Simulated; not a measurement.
Start of a relaxation of (ZnS)11/(ZnSe)7 zinc blende (110) superlattice on ZnSe:

```
CELL_PARAMETERS angstrom
      4.05397     0.00000     0.00000
      0.00000     5.73216     0.00000
      0.00000     0.00000    34.57067
ATOMIC_POSITIONS crystal
  Zn 0.00000 0.00000 0.00000
  S  0.50000 0.25000 0.00000
  Zn 0.50000 0.50000 0.05360
  S  0.00000 0.75000 0.05360
  Zn 0.00000 0.00000 0.10719
  S  0.50000 0.25000 0.10719
  Zn 0.50000 0.50000 0.16079
  S  0.00000 0.75000 0.16079
  Zn 0.00000 0.00000 0.21439
  S  0.50000 0.25000 0.21439
  Zn 0.50000 0.50000 0.26799
  S  0.00000 0.75000 0.26799
  Zn 0.00000 0.00000 0.32158
  S  0.50000 0.25000 0.32158
  Zn 0.50000 0.50000 0.37518
  S  0.00000 0.75000 0.37518
  Zn 0.00000 0.00000 0.42878
  S  0.50000 0.25000 0.42878
  Zn 0.50000 0.50000 0.48237
  S  0.00000 0.75000 0.48237
  Zn 0.00000 0.00000 0.53597
  S  0.50000 0.25000 0.53597
  Zn 0.50000 0.50000 0.59209
  Se 0.00000 0.75000 0.59209
  Zn 0.00000 0.00000 0.65072
  Se 0.50000 0.25000 0.65072
  Zn 0.50000 0.50000 0.70935
  Se 0.00000 0.75000 0.70935
  Zn 0.00000 0.00000 0.76799
  Se 0.50000 0.25000 0.76799
  Zn 0.50000 0.50000 0.82662
  Se 0.00000 0.75000 0.82662
  Zn 0.00000 0.00000 0.88525
  Se 0.50000 0.25000 0.88525
  Zn 0.50000 0.50000 0.94388
  Se 0.00000 0.75000 0.94388
```

These are PBE (plane waves to 420 eV, PAW) values and carry that method's errors. Scalar-relativistic, without spin–orbit coupling. Its k-point mesh 6×4×1, Fermi–Dirac width 0.01 eV.

Held fixed: cell quantities a, b, angles; free forces relaxed under 0.02 eV/Å.

What does it relax into, and how much energy is released?

The energy falls by 0.153 eV, and the end has space group Pmm2, which the start had and the run cannot lower.

```
CELL_PARAMETERS angstrom
      4.05397     0.00000     0.00000
      0.00000     5.73216     0.00000
      0.00000     0.00000    34.71258
ATOMIC_POSITIONS crystal
  Zn 0.00000 0.01147 0.99983
  S  0.50000 0.24678 0.99927
  Zn 0.50000 0.50960 0.05274
  S  0.00000 0.74886 0.05308
  Zn 0.00000 0.00843 0.10681
  S  0.50000 0.24881 0.10653
  Zn 0.50000 0.50769 0.16041
  S  0.00000 0.74826 0.16048
  Zn 0.00000 0.00779 0.21424
  S  0.50000 0.24803 0.21419
  Zn 0.50000 0.50755 0.26799
  S  0.00000 0.74814 0.26799
  Zn 0.00000 0.00779 0.32174
  S  0.50000 0.24803 0.32178
  Zn 0.50000 0.50769 0.37556
  S  0.00000 0.74826 0.37549
  Zn 0.00000 0.00843 0.42916
  S  0.50000 0.24881 0.42944
  Zn 0.50000 0.50960 0.48323
  S  0.00000 0.74886 0.48289
  Zn 0.00000 0.01147 0.53614
  S  0.50000 0.24678 0.53671
  Zn 0.50000 0.49163 0.59191
  Se 0.00000 0.74589 0.59288
  Zn 0.00000 0.99420 0.65142
  Se 0.50000 0.24527 0.65097
  Zn 0.50000 0.49467 0.70947
  Se 0.00000 0.74464 0.70971
  Zn 0.00000 0.99518 0.76799
  Se 0.50000 0.24512 0.76799
  Zn 0.50000 0.49467 0.82650
  Se 0.00000 0.74464 0.82627
  Zn 0.00000 0.99420 0.88455
  Se 0.50000 0.24527 0.88500
  Zn 0.50000 0.49163 0.94406
  Se 0.00000 0.74589 0.94309
```
